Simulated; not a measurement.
A bare RuAl wire along [100], square section, 18 atoms a period, stretched and compressed along its axis from its relaxed period of 2.954 Å, atoms relaxed at each length.

Calculation: PBE (plane waves to 420 eV, PAW). Mesh 1×1×20. No spin polarisation, so a magnetic state wasn't tested. It repeats along c; a and b span vacuum. An idealised model, cut from the bulk lattice. Symmetry and one short period hold its shape; lower forms weren't sought. Buckling under compression is shut out by symmetry and the short period. Energies are free energies at a Fermi–Dirac width of 0.05 eV, from the unstrained cell.

```json
[
 {"strain (%)": "-3.0", "energy (meV a period)": "…", "axial force (nN)": "…"},
 {"strain (%)": "-1.5", "energy (meV a period)": "+31", "axial force (nN)": "-2.27"},
 {"strain (%)": "0.0", "energy (meV a period)": "0", "axial force (nN)": "0.00"},
 {"strain (%)": "+1.5", "energy (meV a period)": "…", "axial force (nN)": "…"},
 {"strain (%)": "+3.0", "energy (meV a period)": "+119", "axial force (nN)": "+4.23"},
 {"strain (%)": "+6.0", "energy (meV a period)": "+446", "axial force (nN)": "+7.45"}
]
```

Q: Complete the blanks.

A: 
- +1.5, energy (meV a period): +30
- +1.5, axial force (nN): +2.17
- -3.0, energy (meV a period): +123
- -3.0, axial force (nN): -4.43
